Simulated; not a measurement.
**Point defect Cu_Ga in zinc-blende GaAs**

All values below come from PBE, PAW (plane waves to 420 eV). Cell: 64 sites, 2×2×2 repeats of a cell of 8 atoms; final energies on a 2×2×2 shifted mesh. Site at the start: the Ga site. Charged cells carry a point-charge image correction with potential alignment at far atoms. Dielectric constants: PBE linear response of the host. Host gap at this level: 0.16 eV. A cell of this size leaves errors of a few tenths of an eV. PBE closes or nearly closes this host's gap, so even the neutral cell can hold carriers in host bands. Spin–orbit coupling is left out, and no Hubbard U is applied to the open shells. Each state is the lowest found from its start.

Formation energies E_f are given with the Fermi level at the valence-band maximum. Chemical conditions: Ga-rich (Δμ(Ga) = 0.00 eV, Δμ(Cu) = -0.23 eV, bounded by Ga2Cu (P4/mmm); only phases computed here count, gases as isolated molecules at 0 K). Reference phases: Cu: fcc Cu, Ga: alpha gallium.

Charges with a result: +1, 0, −1, −2. Others weren't obtained, and one of them could lie lower, also by skipping a charge.

```
charge         moment (μB)  largest move off a lattice site (Å)  image correction with alignment (eV)  E_f, Ga-rich (eV)  above the lowest spin state (eV)
------  ------------------  -----------------------------------  ------------------------------------  -----------------  --------------------------------
+1†                    0.9                                 0.10                                 -0.01                  –                              0.00
+1†                    0.9                                 0.10                                 -0.01                  –                              0.00
0†                     2.0                                 0.10                                  0.00               1.88                              0.00
0†      not spin-polarised                                 0.10                                  0.00               1.90                              0.02
−1†                    1.0                                 0.10                                  0.13                  –                              0.00
−2†     not spin-polarised                                 0.11                                  0.40                  –                              0.00
−2†                    0.0                                 0.11                                  0.40                  –                              0.00
```

† Not settled in this cell, so no level is given: charge +1: a level filled in part, carriers not clearly localised, level within 0.1 eV of a band edge or past it; charge 0: a level filled in part, carriers not clearly localised; charge −1: a level filled in part, carriers not clearly localised, level within 0.1 eV of a band edge or past it; charge −2: a level filled in part, level within 0.1 eV of a band edge or past it.

Starting moments that weren't kept: charge +1 began with 3 μB and ended with 0.9; charge −2 began with 2 μB and ended with 0.0.
